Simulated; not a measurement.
Cost and result by functional for the adsorption energy of NH3 on the 1x1 (101) surface of anatase TiO2 (cut with top plane O), one in a 2x1 cell, started at the site 'bridge O-O (span 2.8 Å)', in the program (plane waves, PAW). Single points on the PBE structure, on one kind of machine; costs are rough ratios of the slab run's core time (references not counted) to the cheapest single point. r2SCAN's cost holds its higher cutoff (500 against 420 eV). Differences are taken against HSE06 for comparison alone: no measured value is at hand, so the table doesn't rank accuracy. HSE06 ran on a coarser k-mesh, which lowers its cost and may carry part of its shift.

Host crystal: anatase TiO2, with a band gap (PBE, scalar-relativistic without spin-orbit coupling).

Model: 40-atom slab, 9.4 Å thick at the start under the adsorbate (thin: gaps and levels are the slab's own), 3x4x1 mesh, Fermi-Dirac 0.01 eV, dipole correction, 14 atoms held, the rest relaxed; no symmetry held; no spin, no spin-orbit, no U, no dispersion correction. At the end it is bonded to Ti. In PBE it is, or lies within 0.03 eV of, the lowest of the starts that converged. These notes are the PBE run's. Adsorption energies are against NH3(g). A negative adsorption energy means that the adsorbate is more stable on the surface than in its reference.

| functional | relative cost | adsorption energy (eV) | less HSE06 (eV) |
|---|---|---|---|
| RPBE | 1 | -0.54 | 0.34 |
| r2SCAN | 2 | -1.01 | -0.13 |
| HSE06 | 30 | -0.88 | 0.00 |
| PBE (the relaxed run's value) | – | -0.79 | 0.09 |

The values span 0.47 eV, while the single points' costs differ by a factor of roughly 30. Differences are of unrounded values.

The program is a code for electronic structure.
